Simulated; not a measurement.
A structure of CdI2 on CdI2 (CdI2 octahedral (1T); facing atoms over hollows or bridges) off equilibrium:

```yaml
crystal:
  lattice:
    - [4.24647, 0.00000, 0.00000]
    - [-2.12323, 3.67755, 0.00000]
    - [0.00000, 0.00000, 28.18000]
  atoms:
    - { symbol: I, position: [0.66667, 0.33333, 0.31938] }
    - { symbol: Cd, position: [0.00000, 0.00000, 0.38041] }
    - { symbol: I, position: [0.33333, 0.66667, 0.44145] }
    - { symbol: I, position: [0.83333, 0.66667, 0.55855] }
    - { symbol: Cd, position: [0.16667, 0.33333, 0.61959] }
    - { symbol: I, position: [0.50000, 0.00000, 0.68062] }
```

These are PBE+D3(BJ) (plane waves to 420 eV, PAW) values and carry that method's errors. Spin–orbit coupling is left out. Its k-point mesh 9×9×1, Fermi–Dirac width 0.01 eV. A dipole correction is on.

Question: What forces act on the atoms (eV/Å, in the order given)?

Answer: 
```
atom     Fx      Fy      Fz
----  -----  ------  ------
I1    0.000  -0.007  -0.072
Cd2   0.000  -0.010   0.009
I3    0.000   0.021  -0.044
I4    0.000  -0.021   0.043
Cd5   0.000   0.010  -0.009
I6    0.000   0.007   0.072
```
